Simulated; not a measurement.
Structure of amorphous Pd38P10 (periodic cell):

```yaml
crystal:
  lattice:
    - [8.75867, -0.01833, -0.11876]
    - [-0.01833, 8.93983, -0.15860]
    - [-0.11876, -0.15860, 9.51728]
  atoms:
    - { symbol: Pd, position: [0.27682, 0.64587, 0.75811] }
    - { symbol: Pd, position: [0.99032, 0.87832, 0.75788] }
    - { symbol: Pd, position: [0.98058, 0.39099, 0.08242] }
    - { symbol: Pd, position: [0.70923, 0.04686, 0.72927] }
    - { symbol: Pd, position: [0.48026, 0.55232, 0.53442] }
    - { symbol: Pd, position: [0.07368, 0.39234, 0.70380] }
    - { symbol: Pd, position: [0.48142, 0.88872, 0.84513] }
    - { symbol: Pd, position: [0.93294, 0.08923, 0.96640] }
    - { symbol: Pd, position: [0.63327, 0.40319, 0.06854] }
    - { symbol: Pd, position: [0.70444, 0.08858, 0.18420] }
    - { symbol: Pd, position: [0.57171, 0.03999, 0.45946] }
    - { symbol: Pd, position: [0.11464, 0.03597, 0.52979] }
    - { symbol: Pd, position: [0.54765, 0.77658, 0.30870] }
    - { symbol: Pd, position: [0.84471, 0.18413, 0.49247] }
    - { symbol: Pd, position: [0.02993, 0.68959, 0.53037] }
    - { symbol: Pd, position: [0.31972, 0.26296, 0.51883] }
    - { symbol: Pd, position: [0.01058, 0.71267, 0.15570] }
    - { symbol: Pd, position: [0.91411, 0.60567, 0.87371] }
    - { symbol: Pd, position: [0.21948, 0.11755, 0.79804] }
    - { symbol: Pd, position: [0.49657, 0.29537, 0.77206] }
    - { symbol: Pd, position: [0.31825, 0.99946, 0.28651] }
    - { symbol: Pd, position: [0.59368, 0.32235, 0.37078] }
    - { symbol: Pd, position: [0.35432, 0.84461, 0.55861] }
    - { symbol: Pd, position: [0.21275, 0.90582, 0.01520] }
    - { symbol: Pd, position: [0.41677, 0.66150, 0.05142] }
    - { symbol: Pd, position: [0.84732, 0.88756, 0.35637] }
    - { symbol: Pd, position: [0.60124, 0.58297, 0.81434] }
    - { symbol: Pd, position: [0.78312, 0.47489, 0.58334] }
    - { symbol: Pd, position: [0.44134, 0.14908, 0.02186] }
    - { symbol: Pd, position: [0.03227, 0.11654, 0.24552] }
    - { symbol: Pd, position: [0.78028, 0.56891, 0.29516] }
    - { symbol: Pd, position: [0.30712, 0.32710, 0.22908] }
    - { symbol: Pd, position: [0.25840, 0.63327, 0.32555] }
    - { symbol: Pd, position: [0.72609, 0.80368, 0.05047] }
    - { symbol: Pd, position: [0.70349, 0.76826, 0.57698] }
    - { symbol: Pd, position: [0.80021, 0.32723, 0.82854] }
    - { symbol: Pd, position: [0.26300, 0.40886, 0.94429] }
    - { symbol: Pd, position: [0.04802, 0.39570, 0.39201] }
    - { symbol: P, position: [0.74458, 0.79996, 0.81138] }
    - { symbol: P, position: [0.49302, 0.91805, 0.10924] }
    - { symbol: P, position: [0.22726, 0.51033, 0.54602] }
    - { symbol: P, position: [0.43697, 0.07058, 0.66037] }
    - { symbol: P, position: [0.82707, 0.31029, 0.25984] }
    - { symbol: P, position: [0.17060, 0.18722, 0.04884] }
    - { symbol: P, position: [0.49868, 0.52311, 0.25198] }
    - { symbol: P, position: [0.95826, 0.14900, 0.71652] }
    - { symbol: P, position: [0.10461, 0.85566, 0.35257] }
    - { symbol: P, position: [0.15315, 0.64708, 0.96677] }
```

Method: PBE, scalar-relativistic without spin-orbit coupling (plane waves to 420 eV, PAW). Neutral PBE cell, which sets geometry, pressure and energy: sampling: a 2×2×2 Γ-centred mesh; Fermi-Dirac width 0.1 eV; no spin polarisation.

A CHGNet melt-quench gave the starting glass, which DFT then relaxed. The hot cell started wider than the set density and was brought back towards it in steps. It is the lowest in DFT energy of 3 quenches. It is a model cell: composition and starting density were chosen by hand, and all elements were melted together. No dispersion term was used. Its density started from a set value of 10.36 and ended at 9.71 g/cm³. The quench (nominally 130 K/ps over its main leg) was far faster than any real one, so the model tends to hold more defects than a real film. One small periodic cell is one sample of the glass; other quenches scatter about these values. Volume and shape were free in the relaxation.

### Question
Give the pressure and the spacing of the highest filled and lowest empty levels.

### Answer

The pressure on a 2×2×2 Γ-centred mesh comes out as 0.17 GPa and the largest force and stress component on that mesh (the relaxation ran on one k-point at (1/4, 1/4, 1/4)) comes out as 0.22 eV/Å and 0.4 GPa. There is no gap: on a 2×2×2 Γ-centred mesh (PBE), counting bands, the highest filled level lies 0.15 eV above the lowest empty one (at another k-point), so the cell is a metal.

Bonds are counted up to Pd-Pd 3.42 Å, Pd-P 2.78 Å, P-P 2.57 Å.
